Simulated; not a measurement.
Base system: TiS2 in the CdI2 type structure (space group P-3m1, No. 164; a = 3.410 Å, c = 5.741 Å; layered, stacked along the Cartesian z axis).

Structures relaxed with plane-wave PAW DFT at the r2SCAN+rVV10 level (unnamed code 500 eV), spin-orbit coupling left out.

Base:

Simulated powder pattern, Cu Kα1, λ = 1.54056 Å (kinematic, ideal powder, no thermal factors, no anomalous dispersion; the 8 strongest lines at most, above 2 %, up to 2θ = 90°):

```tsv
2θ (°)	I/Imax (%)	hkl
15.42	59	(001)
34.11	100	(011)
43.95	55	(012)
53.72	28	(110)
57.33	21	(103)
65.18	13	(201)
71.84	11	(202)
89.10	13	(114)
```

Modification: a hydrostatic pressure of 4.2 GPa.

**Question.** How do the reflections move or split?

**Answer.** 
Simulated powder pattern, Cu Kα1, λ = 1.54056 Å (kinematic, ideal powder, no thermal factors, no anomalous dispersion; the 8 strongest lines at most, above 2 %, up to 2θ = 90°):

```csv
2θ (°),d (Å),I/Imax (%),hkl
16.32,5.427,40,(001)
34.98,2.563,100,(011)
45.70,1.984,50,(102)
54.63,1.679,27,(110)
57.41,1.604,6.8,(111)
60.20,1.536,15,(103)
66.53,1.404,13,(201)
73.90,1.281,10,(022)
```

The indices refer to the base's conventional cell; one index is shown for lines that coincide.

Load acts through the strain it causes; cell and atoms are relaxed under it. Stability against distortions was not tested. The final runs are not spin-polarised.
